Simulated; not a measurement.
For Hf₃N₄ (I-43d, No. 220), PBE (plane waves, PAW) gives:

* **equilibrium lattice constant a**: 6.734 Å
* **polycrystal shear modulus**: 117 GPa

Task: What does r²SCAN (PAW) give for the same quantities?

Result: 
- lattice constant a: 6.708 Å (falls by 0.4 %)
- Voigt–Reuss–Hill shear modulus: 117 GPa (stays essentially unchanged)

Changes are worked out from the printed values.

Unless a cell is named, each level is at its own relaxed cell (PBE 10.91, r²SCAN 10.78 Å³/atom).

Levels without +SOC leave out spin–orbit coupling, which shifts energies and cells of such heavy elements.

Caveats: the relaxation could not lower the start's symmetry, so the cell can be a saddle point above a distorted one (PBE, r²SCAN). The program's density-functional and Hartree–Fock values are scalar-relativistic unless marked +SOC, with PAW data made under PBE.
